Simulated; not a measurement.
A structure of Bi2Te3 on CdI2 (CdI2 octahedral (1T); with I of the lower layer towards Te of the upper; layers strained to one cell) off equilibrium:

```
CELL_PARAMETERS angstrom
      4.24647     0.00000     0.00000
     -2.12323     3.67755     0.00000
      0.00000     0.00000    31.94000
ATOMIC_POSITIONS crystal
  I  0.66667 0.33333 0.28178
  Cd 0.00000 0.00000 0.33563
  I  0.33333 0.66667 0.38948
  Te 0.33333 0.66667 0.48654
  Bi 0.66667 0.33333 0.53976
  Te 0.00000 0.00000 0.60238
  Bi 0.33333 0.66667 0.66500
  Te 0.66667 0.33333 0.71822
```

All values below come from PBE+D3(BJ) (plane waves to 420 eV, PAW). Spin–orbit coupling is left out. Its k-point mesh 9×9×1, Fermi–Dirac width 0.01 eV. A dipole correction is on.

What forces act on the atoms (eV/Å, in the order given)?


| atom | Fx | Fy | Fz |
|---|---|---|---|
| I1 | 0.000 | 0.000 | -0.116 |
| Cd2 | 0.000 | 0.000 | -0.178 |
| I3 | 0.000 | 0.000 | -1.176 |
| Te4 | 0.000 | 0.000 | 0.549 |
| Bi5 | 0.000 | 0.000 | 0.468 |
| Te6 | 0.000 | 0.000 | -0.016 |
| Bi7 | 0.000 | 0.000 | -0.196 |
| Te8 | 0.000 | 0.000 | 0.665 |
